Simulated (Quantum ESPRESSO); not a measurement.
Density of states of SiB3 (Imma, 32 atoms in the cell).

```yaml
crystal:
  lattice:
    - [-4.18060, 6.27503, 3.10317]
    - [4.18060, -6.27503, 3.10317]
    - [4.18060, 6.27503, -3.10317]
  atoms:
    - { symbol: Si, position: [0.31392, 0.33228, 0.51836] }
    - { symbol: Si, position: [0.68608, 0.66772, 0.48164] }
    - { symbol: Si, position: [0.31392, 0.79556, 0.98164] }
    - { symbol: Si, position: [0.68608, 0.20444, 0.01836] }
    - { symbol: Si, position: [0.84795, 0.00252, 0.84543] }
    - { symbol: Si, position: [0.15205, 0.99748, 0.15457] }
    - { symbol: Si, position: [0.65709, 0.00252, 0.65457] }
    - { symbol: Si, position: [0.34291, 0.99748, 0.34543] }
    - { symbol: B, position: [0.14929, 0.72378, 0.42551] }
    - { symbol: B, position: [0.85071, 0.27622, 0.57449] }
    - { symbol: B, position: [0.79827, 0.72378, 0.07449] }
    - { symbol: B, position: [0.20173, 0.27622, 0.92551] }
    - { symbol: B, position: [0.11532, 0.39181, 0.50185] }
    - { symbol: B, position: [0.88468, 0.60819, 0.49815] }
    - { symbol: B, position: [0.38996, 0.61347, 0.99815] }
    - { symbol: B, position: [0.61004, 0.38653, 0.00185] }
    - { symbol: B, position: [0.88468, 0.38653, 0.27649] }
    - { symbol: B, position: [0.11532, 0.61347, 0.72351] }
    - { symbol: B, position: [0.61004, 0.60819, 0.22351] }
    - { symbol: B, position: [0.38996, 0.39181, 0.77649] }
    - { symbol: B, position: [0.15360, 0.48020, 0.32342] }
    - { symbol: B, position: [0.84640, 0.51980, 0.67658] }
    - { symbol: B, position: [0.65678, 0.83018, 0.17658] }
    - { symbol: B, position: [0.34322, 0.16982, 0.82342] }
    - { symbol: B, position: [0.84640, 0.16982, 0.32660] }
    - { symbol: B, position: [0.15360, 0.83018, 0.67340] }
    - { symbol: B, position: [0.34322, 0.51980, 0.17340] }
    - { symbol: B, position: [0.65678, 0.48020, 0.82660] }
    - { symbol: B, position: [0.34060, 0.27130, 0.06930] }
    - { symbol: B, position: [0.65940, 0.72870, 0.93070] }
    - { symbol: B, position: [0.70200, 0.27130, 0.43070] }
    - { symbol: B, position: [0.29800, 0.72870, 0.56930] }
```

Level of theory: LDA (PZ), GBRV 1.5 ultrasoft (LDA) pseudopotentials (plane waves; Quantum ESPRESSO 7.5).

SCF settings: ecutwfc = 40 Ry; ecutrho = 200 Ry; occupations = fixed; potentials = {Si: si_lda_v1.uspp.F.UPF, B: b_lda_v1.4.uspp.F.UPF}; K_POINTS = automatic 4 4 4 1 1 1; nbnd = 56; conv_thr = 1e-10 Ry; mixing_beta = 0.7. Keys of the DOS step: nscf.calculation = nscf; nscf.verbosity = high; nscf.occupations = tetrahedra_opt; nscf.nbnd = 74; nscf.startingwfc = random; nscf.diago_thr_init = 1e-06; nscf.diagonalization = cg; nscf.K_POINTS = automatic 6 6 6 0 0 0; dos.x.fildos = dos.dat; dos.x.Emin = -15 eV; dos.x.Emax = 30 eV; dos.x.DeltaE = 0.1 eV.

The starting cell comes from a database of computed structures (which also holds hypothetical and non-ambient phases and stackings), without a prior relaxation at this level.

Total DOS (both spins), as means of the tabulated values in each energy bin; the zero is the program's Fermi level or highest filled level, and the curve is cut to this window:

```
E (eV) | states/eV/cell
    -7.75 | ########### 6.32
    -7.25 | ############## 7.96
    -6.75 | ################ 8.86
    -6.25 | ################## 10.3
    -5.75 | ################ 9.13
    -5.25 | ########## 5.68
    -4.75 | ############ 6.61
    -4.25 | ############## 7.98
    -3.75 | ################### 10.5
    -3.25 | ###################### 12.4
    -2.75 | ######################## 13.6
    -2.25 | ############################ 15.6
    -1.75 | ######################## 13.2
    -1.25 | ########################### 15.1
    -0.75 | ############################## 16.9
    -0.25 | # 0.50
     0.25 |  0.00
     0.75 |  0.00
     1.25 | ## 1.22
     1.75 | ######### 5.01
     2.25 | ############### 8.16
     2.75 | ########## 5.64
```

The gap on the 6 × 6 × 6 mesh of the DOS step is 1.41 eV.
